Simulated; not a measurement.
LiGaO₂ (R-3m, No. 166, 4 atoms in the cell; start mp-8002; a measured phase of this formula has another space group) was calculated with PBEsol (PAW).

Run with plane-wave cutoff 500 eV, 16×16×16 k mesh, gaussian smearing 0.02 eV, scalar-relativistic PAW data made under PBE.

Cell (relaxed at this level):

```
CELL_PARAMETERS angstrom
      1.45632     0.84081     4.81091
     -1.45632     0.84081     4.81091
      0.00000    -1.68161     4.81091
ATOMIC_POSITIONS crystal
  Li 0.00000 0.00000 0.00000
  Ga 0.50000 0.50000 0.50000
  O  0.75812 0.75812 0.75812
  O  0.24188 0.24188 0.24188
```

### Question
Give the computed band gap.

### Answer

* **band gap**: 4.01 eV (on the SCF k mesh)

Note: the relaxation could not lower the start's symmetry, so the cell can be a saddle point above a distorted one.

Spin–orbit coupling is not included.

Static lattice: no zero-point or thermal effects.

Computing time: about 2.2 core-minutes (a rough figure).

A start named mp-… is a Materials Project structure, which need not be a measured phase.

The program is a code for electronic structure.
